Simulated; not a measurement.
Take BeTe in the zinc blende structure (space group F-43m, No. 216; a = 5.6635 Å) as the base. Axes: x, y, z lie along the cube axes.

All numbers come from PBE, PAW, 420 eV (no spin-orbit coupling).

Before the change:

| Property | Result |
|---|---|
| Valence-band top at Γ | 0.00, 0.00, 0.00 eV |

One thing is altered: biaxial strain +2.50 %, plane normal [001], relaxed out of plane (Cartesian); in-plane vectors clamped, the third vector and the atoms free.

**Question.** What does the calculation give for the ratio −ε⊥/ε∥, valence-band top at Γ and energy relative to the base after the change?

**Answer.** The ratio −ε⊥/ε∥ is 0.77; the valence-band top at Γ (three highest levels, from the VBM) changes from 0.00, 0.00, 0.00 eV to 0.00, -0.21, -0.21 eV; the energy goes up by 8.8 meV/atom.

With Te present, leaving out spin-orbit coupling can change the band edges. The levels and masses belong to the bands next to the band gap. Whether these cells are dynamically stable was not tested.
